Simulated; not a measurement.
**Ag on the 1x1 (100) surface of monoclinic ZrO2 (cut with top plane 2 O), one in a 1x1 cell, started at the site 'bridge O-O (span 5.2 Å)'**

Host crystal: monoclinic ZrO2, with a band gap (PBE, scalar-relativistic without spin-orbit coupling).

The numbers are results of PBE (plane waves to 420 eV, PAW), not measurements.

Set-up: 25 atoms, 9.4 Å thick at the start under the adsorbate (thin: gaps and levels are the slab's own); mesh 4x4x1; 0.01 eV smearing; dipole correction on; 12 atoms held, the rest relaxed; no symmetry held; spin-polarised, ending with about 1.0 μB a cell; orders that need a larger cell were not tried, no spin-orbit, no U, no dispersion correction. At the end it is bonded to O + 4 Zr. In PBE it is, or lies within 0.03 eV of, the lowest of the starts that converged.

* **adsorption energy against an atom of fcc Ag**: 1.80 eV
* **gap of the slab on its k-mesh**: 0.15 eV
* **highest filled level below the top vacuum level**: 4.40 eV
* **change of the step from the bottom to the top vacuum level, against the clean slab**: -0.65 eV
* **energy released by relaxation**: 0.35 eV
* **height of the binding atom over the mean of the host atoms within 0.3 Å of the top one**: 0.947 Å
* **magnetic moment of the cell**: 1.00 μB
* **nearest host atoms of the binding atom**: O at 2.35 Å, O at 2.63 Å, Zr at 3.07 Å
* **largest move of a host atom**: 0.27 Å
* **caution**: the clean host was not checked against rearrangement in a larger or rattled cell
* **note**: in the relaxation the adsorbate left its starting site by 1.5 Å
* **cost**: about 50 core-minutes (a rough figure)

A negative adsorption energy means that the adsorbate is more stable on the surface than in its reference.
